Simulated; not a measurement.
The parent structure is PbS in the rock salt structure (space group Fm-3m, No. 225; a = 5.9028 Å). Axes: x, y, z lie along the cube axes.

It is then changed as follows: uniaxial stress, 1 GPa compression along x, with the cell and atoms free to relax against it.

Levels (PAW, earlier PAW set): PBEsol (420 eV, spin-orbit coupling left out); r2SCAN (500 eV, spin-orbit coupling left out).

The geometry is relaxed with PBEsol.

| Item | Value |
|---|---|
| PBEsol lowest conduction level above the VBM at special points | N 0.18 eV; R 2.07 eV; G 2.07 eV; P 2.11 eV |
| PBEsol pressure | 0.33 GPa |
| PBEsol electron mass | 0.066 mₑ along k, 0.15 mₑ across (at N) |

**Question.** What does r2SCAN give at this geometry for the lowest conduction level above the VBM at special points, pressure and electron mass?

**Answer.** The lowest conduction level above the VBM at special points becomes N 0.54 eV; R 2.40 eV; G 2.40 eV; P 2.45 eV (PBEsol: N 0.18 eV; R 2.07 eV; G 2.07 eV; P 2.11 eV); the pressure increases by 2.323 GPa to 2.66 GPa; the electron mass goes from 0.066 mₑ along k, 0.15 mₑ across (at N) to 0.15 mₑ along k, 0.17 mₑ across (at N).

Single points use the geometry relaxed with PBEsol. Their cutoffs differ, which shifts pressures a little. With Pb present, leaving out spin-orbit coupling can change the band edges. The levels and masses belong to the bands next to the band gap. Load acts through the strain it causes; cell and atoms are relaxed under it. Masses are band curvatures over ±0.01 Å⁻¹ around the edge. Along k means along the line from Γ to the band edge. Stability under load was not tested beyond the relaxation. k-point labels follow the strained cell's body-centred tetragonal Brillouin zone: N is the rock salt L point, and G is a point on the zone boundary, not Γ.
